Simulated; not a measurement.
Consider Ag in the fcc (Cu type) structure (space group Fm-3m, No. 225; a = 4.105 Å).

The values are results of DFT with r2SCAN, PAW potentials and a 500 eV plane-wave cutoff, no SOC, not measurements.

One change was made to it. Results:

| quantity | base | after |
|---|---|---|
| density | 10.36 g/cm³ | 8.60 g/cm³ |
| shortest interatomic distance | 2.903 Å | 3.131 Å |

Problem. Name the change that was made.
A. Ag → Au
B. Ag → Cd
C. Ag → Rh

Solution. B, Ag → Cd. For comparison, the density in the other runs: Ag → Rh gives 12.46 g/cm³; Ag → Au gives 18.65 g/cm³.

No phonon test of stability was made. For Cd in this form, whether it has been made was not checked. The final runs are not spin-polarised. This is not the structure that Cd has at room temperature and ambient pressure.
